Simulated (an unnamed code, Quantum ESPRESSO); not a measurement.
One structure in several programs: CdIn (P-6m2, 2 atoms in the cell)

Zone-centre phonon calculation.

```yaml
crystal:
  lattice:
    - [3.21861, 0.00000, 0.00000]
    - [-1.60931, 2.78740, 0.00000]
    - [0.00000, 0.00000, 5.91615]
  atoms:
    - { symbol: Cd, position: [0.00000, 0.00000, 0.50000] }
    - { symbol: In, position: [0.66667, 0.33333, 0.00000] }
```

Shared settings, as the unnamed code writes them: kpoints.mp_grid.grid = 8 8 4; scf.occupations.method = fermi_dirac; scf.occupations.width = 0.0073 Ry. Potentials and cutoffs stand in the table.

```json
[
 {"code": "unnamed code", "model": "LDA (PW92), PAW files made with PBE", "highest zone-centre frequency (cm⁻¹)": "59", "cutoff": "30.9 Ry"},
 {"code": "Quantum ESPRESSO", "model": "LDA (PZ), GBRV 1.5 ultrasoft (LDA) pseudopotentials", "highest zone-centre frequency (cm⁻¹)": "60", "cutoff": "40 Ry"}
]
```

The spread over the programs that give each value: highest zone-centre frequency within 1.0 cm⁻¹. Both programs also find a doubly degenerate imaginary optical mode, at about 13i cm⁻¹, so at these settings the structure is a saddle point and not a minimum.

The same LDA comes in different parametrisations, which differ slightly.

The starting cell comes from a database of computed structures (which also holds hypothetical and non-ambient phases and stackings), without a prior relaxation at this level. Its lattice was rescaled by a random factor within 2.5 % of one.

Keys are those of the unnamed code.
